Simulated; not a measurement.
# (AlAs)6/(InAs)6 zinc blende (001) superlattice on AlAs +3.0%

A (001) superlattice of 6 double layers of AlAs and 6 of InAs (both in the zinc blende type), in-plane lattice that of AlAs strained by +3 %; the cell holds Al6As12In6.

The numbers are results of PBE (plane waves to 420 eV, PAW), not measurements. No spin–orbit coupling; PBE gaps are too small against experiment. Its k-point mesh 8×8×1, Fermi–Dirac width 0.01 eV.

| Quantity | Result |
|---|---|
| period | 36.09 Å |
| in-plane lattice vector | 4.173 Å |
| strain of bulk AlAs held on this lattice, in plane and along the normal | +3.01 %, then -2.94 % |
| strain of bulk InAs held on this lattice, in plane and along the normal | -4.62 %, then +4.73 % |
| PBE gap of the superlattice over the mesh and listed points off it | 0.16 eV |

```yaml
crystal:
  lattice:
    - [4.17276, 0.00000, 0.00000]
    - [0.00000, 4.17276, 0.00000]
    - [0.00000, 0.00000, 36.09008]
  atoms:
    - { symbol: Al, position: [0.00000, 0.00000, 0.00211] }
    - { symbol: As, position: [0.50000, 0.00000, 0.04069] }
    - { symbol: Al, position: [0.50000, 0.50000, 0.07923] }
    - { symbol: As, position: [0.00000, 0.50000, 0.11775] }
    - { symbol: Al, position: [0.00000, 0.00000, 0.15625] }
    - { symbol: As, position: [0.50000, 0.00000, 0.19476] }
    - { symbol: Al, position: [0.50000, 0.50000, 0.23326] }
    - { symbol: As, position: [0.00000, 0.50000, 0.27177] }
    - { symbol: Al, position: [0.00000, 0.00000, 0.31029] }
    - { symbol: As, position: [0.50000, 0.00000, 0.34883] }
    - { symbol: Al, position: [0.50000, 0.50000, 0.38741] }
    - { symbol: As, position: [0.00000, 0.50000, 0.42533] }
    - { symbol: In, position: [0.00000, 0.00000, 0.47056] }
    - { symbol: As, position: [0.50000, 0.00000, 0.51533] }
    - { symbol: In, position: [0.50000, 0.50000, 0.56017] }
    - { symbol: As, position: [0.00000, 0.50000, 0.60502] }
    - { symbol: In, position: [0.00000, 0.00000, 0.64989] }
    - { symbol: As, position: [0.50000, 0.00000, 0.69476] }
    - { symbol: In, position: [0.50000, 0.50000, 0.73963] }
    - { symbol: As, position: [0.00000, 0.50000, 0.78450] }
    - { symbol: In, position: [0.00000, 0.00000, 0.82935] }
    - { symbol: As, position: [0.50000, 0.00000, 0.87419] }
    - { symbol: In, position: [0.50000, 0.50000, 0.91896] }
    - { symbol: As, position: [0.00000, 0.50000, 0.96419] }
```
